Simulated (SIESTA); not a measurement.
# Short convergence ladders for NaAu₂ (R3m, 6 atoms in the cell)

```
CELL_PARAMETERS angstrom
      0.00000     3.93288     3.93288
      3.93288     0.00000     3.93288
      3.93288     3.93288     0.00000
ATOMIC_POSITIONS crystal
  Na 0.75367 0.75367 0.75367
  Na 0.50000 0.50000 0.50000
  Au 0.12500 0.62500 0.12500
  Au 0.12500 0.12500 0.12500
  Au 0.62500 0.12500 0.12500
  Au 0.12500 0.12500 0.62500
```

Base method: GGA PBEsol, numerical atomic orbitals DZP, PseudoDojo PBEsol standard norm-conserving potentials (rewritten from UPF to PSML) (SIESTA).

Base settings: XC.functional = GGA; XC.authors = PBEsol; potentials = PseudoDojo PBEsol standard; PAO.BasisSize = DZP; PAO.EnergyShift = 0.01 Ry; MeshCutoff = 400 Ry; kgrid.MonkhorstPack = 4 4 4; OccupationFunction = FD; ElectronicTemperature = 100 meV; MaxSCFIterations = 150.

Core times come from one kind of shared machine, to one figure; runs under 30 s give none.

**The k-point mesh at a smearing width of 0.02 eV**

In this ladder: ElectronicTemperature = 20 meV.

Only quantities that move along the ladder and can be compared are tabulated.

```tsv
kgrid.MonkhorstPack	free energy less the last step's (meV/atom)	pressure (GPa)
3 3 3	83.30	-2.94
5 5 5	-23.17	-3.46
7 7 7	-6.09	-3.37
10 10 10	1.55	-3.23
17 17 17	0.00	-3.31
```

Coarsest kgrid.MonkhorstPack that holds the pressure within 0.2 GPa of the last step, with all finer ones: 5 5 5; the step before is off by 0.37 GPa.

Coarsest kgrid.MonkhorstPack that holds the free energy within 5 meV/atom of the last step, with all finer ones: 10 10 10; the step before is off by 6.1 meV/atom.

**The width of Fermi-Dirac smearing**

In this ladder: kgrid.MonkhorstPack = 7 7 7.

Narrow widths need finer meshes than wide ones, so the last steps can hold mesh noise.

Only quantities that move along the ladder and can be compared are tabulated; pressure and forces are left out, as mesh noise rules them at narrow widths.

```csv
ElectronicTemperature,free energy less the last step's (meV/atom),core time / last (rough)
1000 meV,-525.31,0.6
500 meV,-98.49,1
300 meV,-29.16,0.6
100 meV,0.00,1
```

Widest ElectronicTemperature that holds the free energy within 5 meV/atom: not settled: the last two steps still differ by 29 meV/atom, over half the tolerance, so the ladder does not show it.

On the base run: the starting cell comes from a database of computed structures (which also holds hypothetical and non-ambient phases and stackings), without a prior relaxation at this level. Its lattice was rescaled by up to half a per cent. One atom was moved a little off its site on purpose. Values carry the incompleteness of an atom-centred basis. In the base run, with a pressure of about -3 GPa the cell is away from its equilibrium volume at this level.

Left out of this page: 1 run of the series outside the window shown, repeating another row's setting, or not comparable.
